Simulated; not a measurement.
System: interstitial H in BeTe (F-43m) (charge state +1). The step: several atoms move together, H the farthest; the atom moves 1.89 Å along (0.00, -0.24, -0.24) of the unit cell; the moving atom starts with neighbours Be at 1.72; Te at 1.70 Å and ends with Be at 1.72; Te at 1.70 Å. A PBE band (plane-wave PAW, the Γ point alone, 64 host sites, 58 SCF runs with any check of the saddle's order, static, no finite-size correction) gives a forward barrier of 0.16 eV. The check of the saddle point's order was inconclusive, and it lies on a symmetry element of the cell, where a band can be held. The charge state is imposed; whether it is stable for some Fermi level was not computed. Sites that were not tried may lie lower. The order of the sites in energy changes with the mesh.

Single points at the band's start and saddle point can refine it. Rough cost of one point, in units of the band's mean SCF on the same machine:

| Level | Cost of one point |
|---|---|
| PBE, a 2×2×2 k-point mesh shifted by half a step | about 8 |
| r2SCAN at 500 eV, the Γ point alone | about 3 |

Q: Which of these move the barrier by more than 0.1 eV, and how far does each move it?

A: Not one does. PBE, a 2×2×2 k-point mesh shifted by half a step: -0.01 eV; r2SCAN at 500 eV, the Γ point alone: +0.05 eV. Each functional is compared with PBE at the same k-points.

The program is an electronic-structure code.
